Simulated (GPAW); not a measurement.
Input and output of a self-consistent single point for Sb₂O₃ (Fd-3m, 20 atoms in the cell) (GPAW).

Method: LDA (Perdew-Wang 92), real-space grid, GPAW PAW datasets LDA (gpaw-data 1.0.1) run with GPAW.

```
Sb2O3
1.0
    0.00000     5.66416     5.66416
    5.66416     0.00000     5.66416
    5.66416     5.66416     0.00000
Sb O
8 12
Cartesian
  4.13676   4.13676   4.13676
 10.02363   6.96884   6.96884
  7.19155   7.19155   4.13676
  6.96884  10.02363   6.96884
  4.13676   7.19155   7.19155
 10.02363  10.02363  10.02363
  7.19155   4.13676   7.19155
  6.96884   6.96884  10.02363
  4.94843   2.83208   2.83208
  5.66416   2.11636   5.66416
  0.71572   2.83208   2.83208
  5.66416   9.21196   5.66416
  2.83208   4.94843   2.83208
  5.66416   5.66416   2.11636
  2.83208   0.71572   2.83208
  5.66416   5.66416   9.21196
  9.21196   5.66416   5.66416
  2.83208   2.83208   4.94843
  2.11636   5.66416   5.66416
  2.83208   2.83208   0.71572
```

Reference input (self-consistent single point, DFT LDA (Perdew-Wang 92), LCAO dzp, GPAW PAW datasets LDA (gpaw-data 1.0.1)): mode = lcao; h = 0.2 Å; basis = dzp; xc = LDA; kpts = 3 3 3; mesh shift (steps) = 0 0 0; occupations.name = methfessel-paxton; occupations.width = 0.2 eV; occupations.order = 1; convergence.forces = 0.001 eV/Å; symmetry.symmorphic = false; symmetry.tolerance = 0.0005. This run's input differs from it in these lines:

```diff
@@ -29,5 +29,4 @@
 
-calc = GPAW(mode='lcao',
+calc = GPAW(mode='fd',
             h=0.2,
-            basis='dzp',
             xc='LDA',
@@ -35,3 +34,4 @@
             occupations={'name': 'methfessel-paxton', 'width': 0.2, 'order': 1},
-            convergence={'forces': 0.001},
+            nbands=-6,
+            convergence={'forces': 0.001, 'bands': -4},
             symmetry={'symmorphic': False, 'tolerance': 0.0005},
```

Output, abridged:

```
     iter     time        total  log10-change:
                         energy   eigst   dens  force
iter:   1 --:--:--  -168.533781   +0.82
iter:   2 --:--:--  -162.036755   +0.21  -0.94
iter:   3 --:--:--  -146.117370   +0.41  -0.99
iter:   4 --:--:--  -146.370891   -0.62  -1.37
iter:   5 --:--:--  -146.337086   -1.11  -1.37
iter:   6 --:--:--  -146.053797   -0.72  -1.39
iter:   7 --:--:--  -145.773948   -1.78  -1.99
iter:   8 --:--:--  -145.826033   -2.30  -2.23
iter:   9 --:--:--  -145.820814c  -1.48  -2.15
iter:  10 --:--:--  -145.739392c  -2.72  -2.33
iter:  11 --:--:--  -145.726410c  -2.80  -2.57
   [... lines left out ...]
iter:  26 --:--:--  -145.720505c  -6.05  -4.15c
iter:  27 --:--:--  -145.720494c  -5.98  -4.30c
iter:  28 --:--:--  -145.720511c  -6.10  -4.46c
iter:  29 --:--:--  -145.720501c  -5.47  -4.42c
iter:  30 --:--:--  -145.720496c  -6.40  -4.10c
iter:  31 --:--:--  -145.720505c  -6.06  -4.26c
iter:  32 --:--:--  -145.720507c  -6.70  -4.77c
iter:  33 --:--:--  -145.720507c  -7.02  -4.83c
iter:  34 --:--:--  -145.720506c  -7.30  -4.95c
iter:  35 --:--:--  -145.720505c  -7.42c -5.02c
iter:  36 --:--:--  -145.720507c  -7.38  -5.06c
iter:  37 --:--:--  -145.720505c  -7.43c -5.34c -2.88
iter:  38 --:--:--  -145.720505c  -7.82c -5.37c -4.14c
Converged after 38 iterations.

Dipole moment: (38.202077, 38.202077, 38.202077) |e|*Ang

Energy contributions relative to reference atoms: (reference = -1433394.387268)

Kinetic:       +109.000585
Potential:     -133.166837
External:        +0.000000
XC:            -136.197384
Entropy (-ST):   +0.047591
Local:          +14.611404
SIC:             +0.000000
--------------------------
Free energy:   -145.704641
Extrapolated:  -145.720505

Showing only first 2 kpts
 Kpt  Band  Eigenvalues  Occupancy
  0    94      2.83857    2.02805
  0    95      2.83857    2.02805
  0    96      6.14663   -0.00000
  0    97      6.14663   -0.00000

  1    94      2.91006    2.05935
  1    95      3.08668    1.81236
  1    96      6.95264   -0.00000
  1    97      6.99167   -0.00000

Fermi level: 3.20071

Gap: 3.060 eV
Transition (v -> c):
   [... lines left out ...]
Direct gap: 3.308 eV
   [... lines left out ...]
  9 O    -0.00000   -0.30658    0.00000
 10 O     0.30658    0.00000    0.00000
 11 O     0.00000    0.30658   -0.00000
 12 O    -0.00000   -0.30658   -0.00000
 13 O     0.00000   -0.00000   -0.30658
 14 O     0.00000    0.30658    0.00000
 15 O     0.00000    0.00000    0.30658
 16 O     0.30658   -0.00000    0.00000
 17 O     0.00000    0.00000   -0.30658
 18 O    -0.30658   -0.00000    0.00000
 19 O    -0.00000    0.00000    0.30658
```

The run converged in 38 iterations. Its Fermi level landed just above the valence band edge, within reach of the 0.2 eV Methfessel-Paxton smearing. The top valence states' occupancies off 2 and the nonzero entropy term are artefacts of that smearing in an insulator, not real holes. Against the reference run the free energy drops by 1.40 eV/atom, the largest force goes from 0.442 to 1.413 eV/Å and the gap on the mesh goes from 3.452 to 3.060 eV.

The starting cell comes from a database of published, mostly measured structures (it also holds non-ambient and calculated ones), without a prior relaxation at this level. Its lattice was rescaled by a random factor within 2.5 % of one. Spin-orbit coupling is off. The largest force exceeds 1 eV/Å in this run, but not in the reference run at the same geometry.

Cost on one core of a shared machine: roughly 8 min.
